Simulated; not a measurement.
Consider Mo in the bcc (W type) structure (space group Im-3m, No. 229; a = 3.161 Å).

The other end (x = 1) is W in the bcc (W type) structure (space group Im-3m, No. 229): 16.13 Å³/atom, gap zero.

Computed with DFT with PBE, PAW potentials and a 420 eV plane-wave cutoff, no spin-orbit coupling, earlier PAW set.

Base values:

The volume per atom is 15.79 Å³. The band gap comes out as zero.

Modification: W replaces 25.0 % of the Mo, ordered in a cell of 4 atoms (starting symmetry Immm) and fully relaxed.

Tabulated Pauling electronegativity and covalent radius: Mo 2.16, 1.54 Å; W 2.36, 1.62 Å.

### Question
Predict the new volume per atom.

### Answer
The volume per atom goes up by 0.09 Å³ to 15.88 Å³.

### Question
How does this affect the band gap?

### Answer
The band gap stays zero.

Each cell is one ordered arrangement of few atoms, which overstates ordering effects compared with a random alloy. No phonon test of stability was made. The final runs are not spin-polarised.
